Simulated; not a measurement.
**Worked example: self-consistent single point of a (001) slab of Mg3Sb2 (cut from a parent of space group no. 164; 5 atoms in the cell) in the unnamed code**

Method: PBE (plane waves, PAW; the unnamed code).

Input:

Unnamed-code input:
```yaml
# Mg3Sb2
crystal:
  lattice:
    - [4.54632000, 0.00000000, 0.00000000]
    - [-2.27316000, 3.93722900, 0.00000000]
    - [0.00000000, 0.00000000, 19.27648500]
  atoms:
    - { symbol: Mg, position_ang: [0.00000000, 0.00000000, 9.63818467] }
    - { symbol: Mg, position_ang: [-0.00000227, 2.62482065, 7.00000493] }
    - { symbol: Mg, position_ang: [2.27316227, 1.31240835, 12.27648007] }
    - { symbol: Sb, position_ang: [-0.00000227, 2.62482065, 11.28167851] }
    - { symbol: Sb, position_ang: [2.27316227, 1.31240835, 7.99469084] }
basis:
  ecutwfc: 30.9 Ry
kpoints:
  mp_grid: { grid: [6, 6, 1] }
hamiltonian:
  xc: pbe
  pseudopotentials: { kind: paw }
scf:
  occupations: { method: fermi_dirac, width: 0.0015 Ry }
output:
  forces: true
  eigenvalues: true
  stress: true
```

The program printed (abridged):

```
WARN the atoms were moved onto the symmetric positions of the space group found under crystal.symmetry.tolerance 1.0e-5 (fractional …
WARN dft: RAYON_NUM_THREADS=1 ignored (pool sized by the plan → 1); use --threads N
Pseudopotentials: kind: paw
Pseudopotential: Mg, paw, valence charge 10
Pseudopotential: Sb, paw, valence charge 15
Crystal: 5 atoms, lattice volume = 345.047 Å³
Basis set: ecut = 420.4159175005146 eV, 6803 PW (Γ), exchange–correlation on 64×64×270 points (8 copies of the dense FFT grid, shifted against one another)
Bands: 36, of which v1, the nominal top of the filled ones, is band 30 counted from 1 (29 counted from 0)
Symmetry: 12 space group operations
Space group: P-3m1 (ITA 164), of the structure as read, at distance tolerance 7.0e-5 Å
k-points: 7 of 36
Initial density: superposition of atomic densities (neutral atoms: chi_scale 0, normalization atom), corrected by the library's trained network
Initial wavefunctions: pseudopotential atomic-orbital guess
Eigensolver: davidson
Functional: x = pbe(κ = 0.804, μ = 0.2195149727645171), c = pbe(β = 0.06672455060314922)
SCF iter   1: F=—  HF=-18740.925556 eV  |F-HF|=—  |Δ(HF+E_count)|=         —  Δρ=1.84e-3  dr2=2.05e-2  ethr=1.77e-3  ⟨swp⟩=12.0  Hψ=1284  notcnv=0  defer=1
all-band conjugate gradients solve this SCF's bands
preconditioner: auto → Resta (q_TF=auto, 2.038 Å⁻¹)
SCF iter   2: F=—  HF=-18740.930742 eV  |F-HF|=—  |Δ(HF+E_count)|=   5.19e-3  Δρ=1.06e-3  dr2=5.44e-3  ethr=3.42e-5  ⟨swp⟩=3.1  Hψ=450  notcnv=0  defer=12
SCF iter   3: F=—  HF=-18740.933170 eV  |F-HF|=—  |Δ(HF+E_count)|=   2.43e-3  Δρ=3.22e-4  dr2=2.14e-3  ethr=9.07e-6  ⟨swp⟩=2.4  Hψ=337  notcnv=0  defer=12
SCF iter   4: F=—  HF=-18740.933074 eV  |F-HF|=—  |Δ(HF+E_count)|=   9.61e-5  Δρ=1.06e-4  dr2=6.39e-5  ethr=3.56e-6  ⟨swp⟩=2.1  Hψ=312  notcnv=0  defer=12
SCF iter   5: F=—  HF=-18740.933164 eV  |F-HF|=—  |Δ(HF+E_count)|=   9.05e-5  Δρ=2.94e-5  dr2=8.94e-6  ethr=1.07e-7  ⟨swp⟩=2.4  Hψ=392  notcnv=0  defer=12
SCF iter   6: F=—  HF=-18740.933165 eV  |F-HF|=—  |Δ(HF+E_count)|=   1.26e-6  Δρ=8.33e-6  dr2=4.64e-7  ethr=1.49e-8  ⟨swp⟩=2.1  Hψ=328  notcnv=0  defer=12
SCF iter   7: F=-18740.933166 eV  HF=-18740.933166 eV  |F-HF|=1.27e-8  |Δ(HF+E_count)|=   5.81e-7  Δρ=2.92e-6  dr2=6.50e-8  ethr=1.67e-10  ⟨swp⟩=13.7  Hψ=1223  notcnv=0
SCF 1 converged in 7 iterations: F = -18740.933166 eV  dr2 = 6.50e-8
SCF converged after 7 iterations
Free energy (F): -18740.933166 eV
Harris-Foulkes:  -18740.933166 eV  (|F-HF|=1.27e-8)
Internal energy: -18740.932959 eV  (E = F + TS)
E sigma→0 (E₀):  -18740.933063 eV
Entropy (-TS):   -0.000207 eV (-0.041 meV/atom)
Fermi energy:    0.709118 eV
--- Per-component energies (eV) ---
  E_band       = -1812.484294
  E_kinetic    = 639.659964
  E_local      = -32848.124308  (includes V_loc(G=0)·N_el)
  E_nonlocal   = 1013.303093
  E_hartree    = 15383.324584
  E_xc         = -361.539612
  E_vxc        = -301.821567  (∫ρ·V_xc dr)
  E_paw        = -10032.583058  (= ΣΔE_a)
  E_vpaw       = -1082.189426  (= ΣTr[D̂ρ^β])
  E_aug_tail   = -0.000012  (compensation charges beyond the density's cutoff)
  E_ewald      = 7465.026389
  E_smearing   = -0.000207  (= −TS)
  E_closure    = -0.000000  (closes the sum)
  Σ components = -18740.933166   (vs F -18740.933166, Δ=0.00e0)
--- Forces (eV/Å), atoms counted from 1 ---
  atom   1  Mg     0.00000000     0.00000000     0.00000000
  atom   2  Mg     0.00000000    -0.00000000     0.39113286
  atom   3  Mg    -0.00000000     0.00000000    -0.39113286
  atom   4  Sb     0.00000000     0.00000000     0.45537614
  atom   5  Sb    -0.00000000    -0.00000000    -0.45537614
  max |Σ_I F_I| component: 1.39e-17 eV/Å
--- Stress (GPa, compression-positive) ---
       -0.322542       0.000000       0.000000
        0.000000      -0.322542       0.000000
        0.000000      -0.000000      -0.263335
  P = ⅓ Tr σ = -0.3028 GPa (-3.028 kbar)
  The stress holds the Pulay correction. Without it, at fixed plane waves, as pw.x and ABINIT print it: P = -0.3087 GPa
--- Band table (eV; the first three rows and the last of 7) ---
  k-point 0: bands = ["-75.8984", "-75.7223", "-75.7223", "-42.6581", "-42.6481", "-42.6481", "-42.5319", "-42.5319", "-42.4495", "-42.4495", "-42.4495", "-42.4495", "-27.2054", "-27.2054", "-27.2053", "-27.2053", "-27.1970", "-27.1969", "-27.1843", [...]
  k-point 1: bands = ["-75.8984", "-75.7223", "-75.7223", "-42.6581", "-42.6482", "-42.6482", "-42.5319", "-42.5319", "-42.4495", "-42.4495", "-42.4495", "-42.4495", "-27.2060", "-27.2055", "-27.2052", "-27.2048", "-27.1967", "-27.1965", "-27.1842", [...]
  k-point 2: bands = ["-75.8984", "-75.7223", "-75.7223", "-42.6581", "-42.6483", "-42.6482", "-42.5319", "-42.5319", "-42.4496", "-42.4496", "-42.4495", "-42.4495", "-27.2068", "-27.2055", "-27.2054", "-27.2042", "-27.1962", "-27.1958", "-27.1838", [...]
  k-point 6: bands = ["-75.8984", "-75.7223", "-75.7223", "-42.6581", "-42.6483", "-42.6483", "-42.5319", "-42.5319", "-42.4496", "-42.4496", "-42.4496", "-42.4496", "-27.2067", "-27.2056", "-27.2056", "-27.2040", "-27.1955", "-27.1955", "-27.1834", [...]
```

The run converged in 7 iterations.

The starting cell has typed, rounded lattice constants, without a prior relaxation at this level. The slab is cut from that crystal, and its faces are unrelaxed. Its lattice was rescaled by up to half a per cent. Spin-orbit coupling is off.
